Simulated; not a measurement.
# Antifluorite K2Te

These are PBE (plane waves, PAW) values and carry that method's errors.

Numerical settings: plane-wave cutoff 500 eV, scalar-relativistic PAW data made under PBE.

Cell: relaxed at this level.

```
Quantity                                Value
------------------------------  -------------
volume per atom                 46.46 Å³/atom
equilibrium lattice constant a        8.230 Å
```

Note: the relaxation could not lower the start's symmetry, so the cell can be a saddle point above a distorted one.

Spin–orbit coupling is not included.
